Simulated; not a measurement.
A bare Os wire along [0001], 13 atoms a period, stretched and compressed along its axis from its relaxed period of 4.303 Å, atoms relaxed at each length.

Level of theory: PBE (plane waves to 420 eV, PAW). Mesh 1×1×14. No spin polarisation, so a magnetic state wasn't tested. Isolated but for its images some 11 Å away. An idealised model, cut from the bulk lattice. It keeps the symmetry and period of its start, so it need not be a minimum against all distortions. Values not marked SOC lack spin–orbit coupling. Buckling under compression is shut out by symmetry and the short period. Energies are free energies at a Fermi–Dirac width of 0.05 eV, from the unstrained cell.

```json
[
 {"strain (%)": "-3.0", "energy (meV a period)": "+168", "axial force (nN)": "-4.21"},
 {"strain (%)": "-1.5", "energy (meV a period)": "+41", "axial force (nN)": "-2.09"},
 {"strain (%)": "0.0", "energy (meV a period)": "0", "axial force (nN)": "-0.02"},
 {"strain (%)": "+1.5", "energy (meV a period)": "+39", "axial force (nN)": "+1.86"},
 {"strain (%)": "+3.0", "energy (meV a period)": "+149", "axial force (nN)": "+3.58"},
 {"strain (%)": "+6.0", "energy (meV a period)": "+565", "axial force (nN)": "+6.74"}
]
```

The slope of the force at zero strain is 130 nN.
